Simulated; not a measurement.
Cell and atoms of amorphous Hf17O36La: The frame is taken from the quench, at a set temperature of 300 K (mean kinetic temperature of the stretch 342 K), run with the CHGNet potential and a short-range wall. O atoms were pushed apart under 1.9 Å during the dynamics, to hinder bonds among them. The volume is set by the preparation, not predicted. It is a model cell: composition and starting density were chosen by hand, and all elements were melted together. Formal charges leave 1 hole over. The stretch lasted under a few ps.

```
CELL_PARAMETERS angstrom
      8.91488     0.00000     0.00000
      0.00000     8.91488     0.00000
      0.00000     0.00000     8.91488
ATOMIC_POSITIONS crystal
  Hf 0.39381 0.95385 0.34785
  Hf 0.05370 0.98981 0.50463
  Hf 0.23941 0.24213 0.18257
  Hf 0.72241 0.54839 0.79984
  Hf 0.25010 0.27180 0.53931
  Hf 0.79597 0.43118 0.38736
  Hf 0.87932 0.13527 0.19866
  Hf 0.17060 0.65577 0.39745
  Hf 0.75704 0.79795 0.51220
  Hf 0.19976 0.88087 0.07346
  Hf 0.98275 0.30134 0.80440
  Hf 0.85515 0.75821 0.16320
  Hf 0.33786 0.42008 0.86031
  Hf 0.52628 0.57917 0.14084
  Hf 0.40366 0.81597 0.68900
  Hf 0.78797 0.92837 0.86546
  Hf 0.07164 0.68161 0.78729
  O  0.89280 0.90289 0.35151
  O  0.94393 0.51078 0.87636
  O  0.85576 0.73693 0.72251
  O  0.08328 0.17274 0.65312
  O  0.40655 0.28540 0.69687
  O  0.68388 0.70094 0.28938
  O  0.86378 0.35085 0.17721
  O  0.16779 0.28922 0.93795
  O  0.14224 0.44810 0.69105
  O  0.81136 0.15990 0.87678
  O  0.07391 0.18350 0.36197
  O  0.77808 0.38665 0.64038
  O  0.56334 0.46978 0.92788
  O  0.32394 0.63323 0.80654
  O  0.71661 0.69712 0.98817
  O  0.38555 0.75237 0.17660
  O  0.35340 0.04985 0.12740
  O  0.37847 0.19104 0.36688
  O  0.58004 0.93290 0.78548
  O  0.60456 0.67592 0.64464
  O  0.37325 0.73031 0.47991
  O  0.10801 0.77936 0.58712
  O  0.30796 0.00423 0.56389
  O  0.84464 0.98625 0.62516
  O  0.59247 0.45298 0.31309
  O  0.22238 0.43687 0.39164
  O  0.76528 0.20695 0.40621
  O  0.92673 0.61502 0.42496
  O  0.07442 0.07500 0.09998
  O  0.35352 0.43216 0.11113
  O  0.24786 0.87343 0.85463
  O  0.17654 0.89442 0.32907
  O  0.76034 0.97809 0.08692
  O  0.58896 0.94229 0.46719
  O  0.07506 0.67972 0.17289
  O  0.99599 0.83059 0.95094
  La 0.62907 0.15201 0.61456
```

Method: PBE, scalar-relativistic without spin-orbit coupling (plane waves to 420 eV, PAW). Sampling: the zone centre alone; Fermi-Dirac width 0.02 eV; collinear spin, started from a total moment of 1 μB (at the end a net moment of 1.0 μB). One k-point is coarse where levels lie close to the Fermi energy, as here: forces can move by some tenths of an eV/Å on a denser mesh.

Problem. What static pressure (without the ions' kinetic part) does the frame have on this sampling and cutoff?

Solution. 3.92 GPa

Problem. Give the DFT forces beside those of the CHGNet potential, and the mean absolute difference of the components.

Solution. 
| atom | Fx | Fy | Fz | Fx CHGNet | Fy CHGNet | Fz CHGNet |
|---|---|---|---|---|---|---|
| Hf1 | 1.16 | -0.33 | -0.08 | 0.86 | -0.52 | 0.31 |
| Hf2 | 0.08 | 1.40 | 0.51 | 0.02 | 0.84 | 0.35 |
| Hf3 | -0.48 | -0.22 | -0.08 | -0.34 | 0.02 | 0.05 |
| Hf4 | 0.47 | 1.26 | -1.07 | 0.62 | 1.50 | -0.98 |
| Hf5 | -0.72 | 0.63 | -0.07 | -0.91 | 0.49 | -0.10 |
| Hf6 | -0.17 | -1.32 | -0.68 | -0.76 | -1.23 | -0.65 |
| Hf7 | -0.11 | 0.06 | 1.44 | 0.09 | 0.16 | 1.45 |
| Hf8 | -0.80 | -0.78 | -1.68 | -0.64 | -0.11 | -1.24 |
| Hf9 | -0.40 | -0.78 | -0.10 | -0.42 | -0.95 | -0.08 |
| Hf10 | -0.38 | -0.19 | -0.21 | -0.66 | -0.26 | -0.24 |
| Hf11 | 0.17 | -0.86 | 0.59 | 0.09 | -0.56 | 0.51 |
| Hf12 | 1.69 | 0.69 | -0.42 | 1.08 | 0.71 | 0.10 |
| Hf13 | -0.20 | -0.47 | 0.61 | -0.50 | 0.03 | 0.73 |
| Hf14 | 0.21 | 0.70 | -0.17 | 0.48 | 0.30 | 0.30 |
| Hf15 | 0.56 | 0.78 | 0.19 | 0.58 | 0.28 | -0.19 |
| Hf16 | 0.08 | 0.51 | 0.09 | 0.25 | 0.15 | -0.16 |
| Hf17 | 1.05 | -0.08 | 0.45 | 0.77 | 0.18 | 0.19 |
| O18 | 0.21 | 1.07 | -0.82 | 0.13 | 1.03 | -0.82 |
| O19 | -1.22 | 0.39 | 0.61 | -1.18 | 0.24 | 0.38 |
| O20 | -0.02 | -0.59 | 0.04 | -0.09 | -0.53 | 0.06 |
| O21 | -0.70 | -1.41 | -0.35 | -0.52 | -1.31 | -0.46 |
| O22 | 0.95 | 0.39 | 0.24 | 0.89 | 0.45 | 0.36 |
| O23 | -0.49 | -0.31 | 0.45 | 0.07 | -0.14 | 0.28 |
| O24 | 0.27 | 1.18 | 0.24 | 0.19 | 0.90 | -0.01 |
| O25 | 0.18 | 0.07 | 1.05 | 0.13 | 0.08 | 0.88 |
| O26 | 0.59 | 0.58 | -0.19 | 0.61 | 0.48 | -0.25 |
| O27 | 0.95 | 0.33 | -0.97 | 0.92 | 0.46 | -0.79 |
| O28 | 0.27 | -0.37 | -0.11 | 0.36 | -0.51 | -0.15 |
| O29 | 0.47 | 0.52 | 0.19 | 0.52 | 0.60 | 0.35 |
| O30 | -1.00 | -0.80 | 0.26 | -0.99 | -0.84 | 0.20 |
| O31 | -0.35 | -0.45 | 0.02 | -0.23 | -0.49 | -0.05 |
| O32 | -0.41 | 0.11 | 0.65 | -0.30 | 0.30 | 0.63 |
| O33 | -0.07 | 0.25 | -0.23 | -0.06 | 0.32 | -0.23 |
| O34 | 0.27 | 0.05 | 0.44 | 0.32 | 0.08 | 0.38 |
| O35 | 0.74 | -0.34 | -0.38 | 0.37 | -0.44 | -0.48 |
| O36 | -0.41 | 0.24 | -0.11 | -0.45 | 0.32 | -0.04 |
| O37 | -0.51 | -0.90 | 0.03 | -0.21 | -0.86 | 0.28 |
| O38 | -0.44 | -0.11 | -0.58 | -0.75 | -0.01 | -0.62 |
| O39 | -0.06 | -0.33 | 0.31 | 0.07 | -0.22 | 0.33 |
| O40 | -0.36 | 0.39 | 0.22 | -0.24 | 0.34 | 0.23 |
| O41 | 0.66 | -0.17 | -0.14 | 0.58 | -0.23 | 0.08 |
| O42 | -0.53 | -0.31 | 0.25 | -0.14 | 0.12 | -0.06 |
| O43 | -0.30 | 0.83 | -0.84 | -0.12 | 0.81 | -0.54 |
| O44 | 0.71 | -0.60 | -0.95 | 0.49 | -0.65 | -0.87 |
| O45 | -0.02 | -0.09 | 0.29 | -0.08 | -0.09 | 0.19 |
| O46 | -0.52 | 0.33 | 0.18 | -0.22 | 0.20 | 0.27 |
| O47 | -0.35 | -0.44 | -0.75 | -0.49 | -0.74 | -0.86 |
| O48 | -0.01 | 0.11 | -0.27 | 0.13 | 0.18 | 0.08 |
| O49 | 0.09 | -0.15 | -0.24 | 0.25 | -0.21 | -0.43 |
| O50 | 0.22 | -1.23 | 1.25 | 0.23 | -1.28 | 1.09 |
| O51 | -0.09 | -0.49 | -0.37 | -0.25 | -0.30 | -0.34 |
| O52 | 0.40 | 0.50 | 0.37 | 0.32 | 0.44 | 0.35 |
| O53 | -1.16 | -0.19 | 0.24 | -1.01 | -0.21 | 0.22 |
| La54 | -0.18 | 0.92 | 0.67 | 0.14 | 0.68 | 0.05 |
(forces in eV/Å)
Mean absolute difference 0.161 eV/Å against an r.m.s. DFT component of 0.60 eV/Å.
